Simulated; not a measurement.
## ZnTe with two functionals, biaxial strain −0.34 %, plane normal [001], relaxed out of plane

Consider ZnTe in the zinc blende structure (space group F-43m, No. 216; a = 6.179 Å). Axes: x, y, z lie along the cube axes.

(Cell as relaxed with PBE.)

Levels (PAW): PBE (420 eV, no spin-orbit coupling); r2SCAN (500 eV, no SOC).

Each level relaxes its own structure.

```tsv
base	PBE	r2SCAN
volume per atom	29.49 Å³	28.56 Å³
lattice parameter a	6.179 Å	6.113 Å
band gap	1.08 eV	1.79 eV
```

One thing is altered: compressive biaxial strain of 0.34 % in the plane normal to [001], as in epitaxy on a mismatched substrate; the out-of-plane cell vector and the atoms relax.

```csv
quantity,PBE,r2SCAN
band gap,1.08 eV,1.80 eV
gap character,direct at Γ,direct at Γ
"valence-band top at Γ (three highest levels, from the VBM)","0.00, 0.00, -0.03 eV","0.00, 0.00, -0.03 eV"
out-of-plane strain,+0.35 %,+0.38 %
```

PBE's band gap lies 0.714 eV below r2SCAN's; the two agree on the gap character and valence-band top at Γ. Neither level is exact; r2SCAN is the comparison here, not a measurement.

Spin-orbit coupling, missing from the scalar runs, can matter with Te. Stability against distortions was not tested. k-point labels follow each cell's own Brillouin zone.
